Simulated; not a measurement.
Electronic density of states of amorphous Si28C16N24CoH8, density 2.28 g/cm³, on a 2×2×2 Γ-centred mesh with a Gaussian width of 0.1 eV; energies count from the Fermi level, whose place inside the gap is arbitrary. Cell and mesh are small, so fine structure isn't converged. The numbers are results of PBE, scalar-relativistic without spin-orbit coupling (plane waves to 420 eV, PAW), not measurements. Sampling: a 2×2×2 Γ-centred mesh; Fermi-Dirac width 0.01 eV; collinear spin, started from moments on atoms; no Hubbard U, moments started parallel, and no other order was tried (at the end a net moment of 1.0 μB). In the spin-polarised cell the level spacing at the Fermi energy can part levels of unlike spin. So small a spacing is near the smearing width and the bands' dispersion over the mesh, so it is a value of this cell and mesh.

A CHGNet melt-quench gave the starting glass, which DFT then relaxed. N atoms were pushed apart under 1.9 Å during the dynamics, to hinder bonds among them. The hot cell started wider than the set density and was brought back towards it in steps. It is the lowest in DFT energy of 2 quenches. It is a model cell: composition and starting density were chosen by hand, and all elements were melted together. No dispersion term was used. Its density started from a set value of 2.39 and ended at 2.28 g/cm³. The simulated quench (nominally 630 K/ps over its main leg) is rapid and tends to freeze in more defects than a deposited or slowly cooled glass has. A cell of this size samples the disorder only roughly. The volume was free in the relaxation, at fixed shape. Stress components on the final sampling reach 2.1 GPa. On a 2×2×2 Γ-centred mesh force components of up to 0.21 eV/Å stay, since the relaxation ran on the zone centre alone.

```json
[
 {"E - EF (eV)": "-12.00", "states/(eV atom)": "0.09"},
 {"E - EF (eV)": "-11.90", "states/(eV atom)": "0.14"},
 {"E - EF (eV)": "-11.80", "states/(eV atom)": "0.16"},
 {"E - EF (eV)": "-11.70", "states/(eV atom)": "0.12"},
 {"E - EF (eV)": "-11.60", "states/(eV atom)": "0.09"},
 {"E - EF (eV)": "-11.50", "states/(eV atom)": "0.11"},
 {"E - EF (eV)": "-11.40", "states/(eV atom)": "0.10"},
 {"E - EF (eV)": "-11.30", "states/(eV atom)": "0.15"},
 {"E - EF (eV)": "-11.20", "states/(eV atom)": "0.17"},
 {"E - EF (eV)": "-11.10", "states/(eV atom)": "0.12"},
 {"E - EF (eV)": "-11.00", "states/(eV atom)": "0.06"},
 {"E - EF (eV)": "-10.90", "states/(eV atom)": "0.10"},
 {"E - EF (eV)": "-10.80", "states/(eV atom)": "0.14"},
 {"E - EF (eV)": "-10.70", "states/(eV atom)": "0.13"},
 {"E - EF (eV)": "-10.60", "states/(eV atom)": "0.13"},
 {"E - EF (eV)": "-10.50", "states/(eV atom)": "0.15"},
 {"E - EF (eV)": "-10.40", "states/(eV atom)": "0.21"},
 {"E - EF (eV)": "-10.30", "states/(eV atom)": "0.27"},
 {"E - EF (eV)": "-10.20", "states/(eV atom)": "0.27"},
 {"E - EF (eV)": "-10.10", "states/(eV atom)": "0.25"},
 {"E - EF (eV)": "-10.00", "states/(eV atom)": "0.27"},
 {"E - EF (eV)": "-9.90", "states/(eV atom)": "0.27"},
 {"E - EF (eV)": "-9.80", "states/(eV atom)": "0.26"},
 {"E - EF (eV)": "-9.70", "states/(eV atom)": "0.19"},
 {"E - EF (eV)": "-9.60", "states/(eV atom)": "0.17"},
 {"E - EF (eV)": "-9.50", "states/(eV atom)": "0.18"},
 {"E - EF (eV)": "-9.40", "states/(eV atom)": "0.17"},
 {"E - EF (eV)": "-9.30", "states/(eV atom)": "0.18"},
 {"E - EF (eV)": "-9.20", "states/(eV atom)": "0.19"},
 {"E - EF (eV)": "-9.10", "states/(eV atom)": "0.22"},
 {"E - EF (eV)": "-9.00", "states/(eV atom)": "0.25"},
 {"E - EF (eV)": "-8.90", "states/(eV atom)": "0.26"},
 {"E - EF (eV)": "-8.80", "states/(eV atom)": "0.25"},
 {"E - EF (eV)": "-8.70", "states/(eV atom)": "0.25"},
 {"E - EF (eV)": "-8.60", "states/(eV atom)": "0.24"},
 {"E - EF (eV)": "-8.50", "states/(eV atom)": "0.24"},
 {"E - EF (eV)": "-8.40", "states/(eV atom)": "0.26"},
 {"E - EF (eV)": "-8.30", "states/(eV atom)": "0.26"},
 {"E - EF (eV)": "-8.20", "states/(eV atom)": "0.27"},
 {"E - EF (eV)": "-8.10", "states/(eV atom)": "0.26"},
 {"E - EF (eV)": "-8.00", "states/(eV atom)": "0.34"},
 {"E - EF (eV)": "-7.90", "states/(eV atom)": "0.32"},
 {"E - EF (eV)": "-7.80", "states/(eV atom)": "0.28"},
 {"E - EF (eV)": "-7.70", "states/(eV atom)": "0.25"},
 {"E - EF (eV)": "-7.60", "states/(eV atom)": "0.25"},
 {"E - EF (eV)": "-7.50", "states/(eV atom)": "0.28"},
 {"E - EF (eV)": "-7.40", "states/(eV atom)": "0.31"},
 {"E - EF (eV)": "-7.30", "states/(eV atom)": "0.32"},
 {"E - EF (eV)": "-7.20", "states/(eV atom)": "0.34"},
 {"E - EF (eV)": "-7.10", "states/(eV atom)": "0.36"},
 {"E - EF (eV)": "-7.00", "states/(eV atom)": "0.37"},
 {"E - EF (eV)": "-6.90", "states/(eV atom)": "0.36"},
 {"E - EF (eV)": "-6.80", "states/(eV atom)": "0.34"},
 {"E - EF (eV)": "-6.70", "states/(eV atom)": "0.34"},
 {"E - EF (eV)": "-6.60", "states/(eV atom)": "0.32"},
 {"E - EF (eV)": "-6.50", "states/(eV atom)": "0.31"},
 {"E - EF (eV)": "-6.40", "states/(eV atom)": "0.37"},
 {"E - EF (eV)": "-6.30", "states/(eV atom)": "0.42"},
 {"E - EF (eV)": "-6.20", "states/(eV atom)": "0.38"},
 {"E - EF (eV)": "-6.10", "states/(eV atom)": "0.33"},
 {"E - EF (eV)": "-6.00", "states/(eV atom)": "0.36"},
 {"E - EF (eV)": "-5.90", "states/(eV atom)": "0.38"},
 {"E - EF (eV)": "-5.80", "states/(eV atom)": "0.33"},
 {"E - EF (eV)": "-5.70", "states/(eV atom)": "0.31"},
 {"E - EF (eV)": "-5.60", "states/(eV atom)": "0.33"},
 {"E - EF (eV)": "-5.50", "states/(eV atom)": "0.35"},
 {"E - EF (eV)": "-5.40", "states/(eV atom)": "0.34"},
 {"E - EF (eV)": "-5.30", "states/(eV atom)": "0.34"},
 {"E - EF (eV)": "-5.20", "states/(eV atom)": "0.42"},
 {"E - EF (eV)": "-5.10", "states/(eV atom)": "0.40"},
 {"E - EF (eV)": "-5.00", "states/(eV atom)": "0.40"},
 {"E - EF (eV)": "-4.90", "states/(eV atom)": "0.43"},
 {"E - EF (eV)": "-4.80", "states/(eV atom)": "0.43"},
 {"E - EF (eV)": "-4.70", "states/(eV atom)": "0.46"},
 {"E - EF (eV)": "-4.60", "states/(eV atom)": "0.43"},
 {"E - EF (eV)": "-4.50", "states/(eV atom)": "0.39"},
 {"E - EF (eV)": "-4.40", "states/(eV atom)": "0.37"},
 {"E - EF (eV)": "-4.30", "states/(eV atom)": "0.34"},
 {"E - EF (eV)": "-4.20", "states/(eV atom)": "0.31"},
 {"E - EF (eV)": "-4.10", "states/(eV atom)": "0.37"},
 {"E - EF (eV)": "-4.00", "states/(eV atom)": "0.42"},
 {"E - EF (eV)": "-3.90", "states/(eV atom)": "0.38"},
 {"E - EF (eV)": "-3.80", "states/(eV atom)": "0.36"},
 {"E - EF (eV)": "-3.70", "states/(eV atom)": "0.33"},
 {"E - EF (eV)": "-3.60", "states/(eV atom)": "0.31"},
 {"E - EF (eV)": "-3.50", "states/(eV atom)": "0.39"},
 {"E - EF (eV)": "-3.40", "states/(eV atom)": "0.45"},
 {"E - EF (eV)": "-3.30", "states/(eV atom)": "0.40"},
 {"E - EF (eV)": "-3.20", "states/(eV atom)": "0.30"},
 {"E - EF (eV)": "-3.10", "states/(eV atom)": "0.30"},
 {"E - EF (eV)": "-3.00", "states/(eV atom)": "0.38"},
 {"E - EF (eV)": "-2.90", "states/(eV atom)": "0.38"},
 {"E - EF (eV)": "-2.80", "states/(eV atom)": "0.37"},
 {"E - EF (eV)": "-2.70", "states/(eV atom)": "0.35"},
 {"E - EF (eV)": "-2.60", "states/(eV atom)": "0.35"},
 {"E - EF (eV)": "-2.50", "states/(eV atom)": "0.34"},
 {"E - EF (eV)": "-2.40", "states/(eV atom)": "0.35"},
 {"E - EF (eV)": "-2.30", "states/(eV atom)": "0.35"},
 {"E - EF (eV)": "-2.20", "states/(eV atom)": "0.24"},
 {"E - EF (eV)": "-2.10", "states/(eV atom)": "0.18"},
 {"E - EF (eV)": "-2.00", "states/(eV atom)": "0.20"},
 {"E - EF (eV)": "-1.90", "states/(eV atom)": "0.25"},
 {"E - EF (eV)": "-1.80", "states/(eV atom)": "0.27"},
 {"E - EF (eV)": "-1.70", "states/(eV atom)": "0.24"},
 {"E - EF (eV)": "-1.60", "states/(eV atom)": "0.25"},
 {"E - EF (eV)": "-1.50", "states/(eV atom)": "0.22"},
 {"E - EF (eV)": "-1.40", "states/(eV atom)": "0.21"},
 {"E - EF (eV)": "-1.30", "states/(eV atom)": "0.15"},
 {"E - EF (eV)": "-1.20", "states/(eV atom)": "0.13"},
 {"E - EF (eV)": "-1.10", "states/(eV atom)": "0.20"},
 {"E - EF (eV)": "-1.00", "states/(eV atom)": "0.21"},
 {"E - EF (eV)": "-0.90", "states/(eV atom)": "0.18"},
 {"E - EF (eV)": "-0.80", "states/(eV atom)": "0.16"},
 {"E - EF (eV)": "-0.70", "states/(eV atom)": "0.12"},
 {"E - EF (eV)": "-0.60", "states/(eV atom)": "0.07"},
 {"E - EF (eV)": "-0.50", "states/(eV atom)": "0.07"},
 {"E - EF (eV)": "-0.40", "states/(eV atom)": "0.04"},
 {"E - EF (eV)": "-0.30", "states/(eV atom)": "0.04"},
 {"E - EF (eV)": "-0.20", "states/(eV atom)": "0.10"},
 {"E - EF (eV)": "-0.10", "states/(eV atom)": "0.09"},
 {"E - EF (eV)": "0.00", "states/(eV atom)": "0.06"},
 {"E - EF (eV)": "0.10", "states/(eV atom)": "0.09"},
 {"E - EF (eV)": "0.20", "states/(eV atom)": "0.11"},
 {"E - EF (eV)": "0.30", "states/(eV atom)": "0.13"},
 {"E - EF (eV)": "0.40", "states/(eV atom)": "0.18"},
 {"E - EF (eV)": "0.50", "states/(eV atom)": "0.14"},
 {"E - EF (eV)": "0.60", "states/(eV atom)": "0.17"},
 {"E - EF (eV)": "0.70", "states/(eV atom)": "0.18"},
 {"E - EF (eV)": "0.80", "states/(eV atom)": "0.17"},
 {"E - EF (eV)": "0.90", "states/(eV atom)": "0.15"},
 {"E - EF (eV)": "1.00", "states/(eV atom)": "0.17"},
 {"E - EF (eV)": "1.10", "states/(eV atom)": "0.21"},
 {"E - EF (eV)": "1.20", "states/(eV atom)": "0.28"},
 {"E - EF (eV)": "1.30", "states/(eV atom)": "0.24"},
 {"E - EF (eV)": "1.40", "states/(eV atom)": "0.18"},
 {"E - EF (eV)": "1.50", "states/(eV atom)": "0.19"},
 {"E - EF (eV)": "1.60", "states/(eV atom)": "0.17"},
 {"E - EF (eV)": "1.70", "states/(eV atom)": "0.17"},
 {"E - EF (eV)": "1.80", "states/(eV atom)": "0.22"},
 {"E - EF (eV)": "1.90", "states/(eV atom)": "0.28"},
 {"E - EF (eV)": "2.00", "states/(eV atom)": "0.28"},
 {"E - EF (eV)": "2.10", "states/(eV atom)": "0.30"},
 {"E - EF (eV)": "2.20", "states/(eV atom)": "0.31"},
 {"E - EF (eV)": "2.30", "states/(eV atom)": "0.32"},
 {"E - EF (eV)": "2.40", "states/(eV atom)": "0.29"},
 {"E - EF (eV)": "2.50", "states/(eV atom)": "0.26"},
 {"E - EF (eV)": "2.60", "states/(eV atom)": "0.28"},
 {"E - EF (eV)": "2.70", "states/(eV atom)": "0.27"},
 {"E - EF (eV)": "2.80", "states/(eV atom)": "0.23"},
 {"E - EF (eV)": "2.90", "states/(eV atom)": "0.26"},
 {"E - EF (eV)": "3.00", "states/(eV atom)": "0.31"},
 {"E - EF (eV)": "3.10", "states/(eV atom)": "0.29"},
 {"E - EF (eV)": "3.20", "states/(eV atom)": "0.29"},
 {"E - EF (eV)": "3.30", "states/(eV atom)": "0.30"}
]
```

The level spacing at the Fermi energy on this mesh is 0.12 eV; the broadening fills part of it in the curve.
